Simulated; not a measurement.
**GaS (1×1) on WTe2 (1×1), started at antiparallel, shifted by (1/3,2/3) (WTe2 trigonal-prismatic (1H), a metastable form; facing S atop Te, which symmetry holds and which is mostly a maximum against sliding; layers strained to one cell)**

Levels used, each named beside its values: PBE+D3(BJ) (plane waves to 420 eV, PAW); PBE+D3(BJ) with spin-orbit coupling (plane waves to 420 eV, PAW); HSE06 (plane waves to 420 eV, PAW). Geometries and values that name no level are of the first. Values not marked SOC have no spin–orbit coupling. Its k-point mesh 9×9×1, Fermi–Dirac width 0.01 eV. HSE06 ran on meshes of its own (9×9×1); its edges and gaps are taken over the mesh and over extra points off it, mostly where PBE has its edges. A dipole correction is on.

The gap between facing atomic planes is 3.80 Å, the step of the vacuum level across the stack (top less bottom) comes out as +0.03 eV and the in-plane strain of GaS against the same sheet relaxed alone comes out as -2.3 %. The interaction energy of the frozen layers is -17.7 meV/Å². The interaction energy without the D3 term at this geometry comes out as +3.7 meV/Å² and the PBE gap over the mesh and listed points off it is 0.99 eV, direct. The valence and conduction edges under the vacuum level of the lower face is 4.65 and 3.66 eV and the HSE06 gap at the same geometry is 1.37 eV. The PBE+SOC gap at the same geometry is 0.71 eV and the valence and conduction offsets, upper less lower, from the shift of the potential inside the sheets is -1.74 and -0.21 eV. The pair of offsets from the separate layers' vacuum levels is -1.75 and -0.22 eV and the alignment is type II (staggered).

```
CELL_PARAMETERS angstrom
      3.51016     0.00000     0.00000
     -1.75508     3.03989     0.00000
      0.00000     0.00000    29.36000
ATOMIC_POSITIONS crystal
  Te 0.66667 0.33333 0.29163
  W  0.33333 0.66667 0.35374
  Te 0.66667 0.33333 0.41584
  S  0.66667 0.33333 0.54512
  Ga 0.00000 0.00000 0.58363
  Ga 0.00000 0.00000 0.66692
  S  0.66667 0.33333 0.70544
```
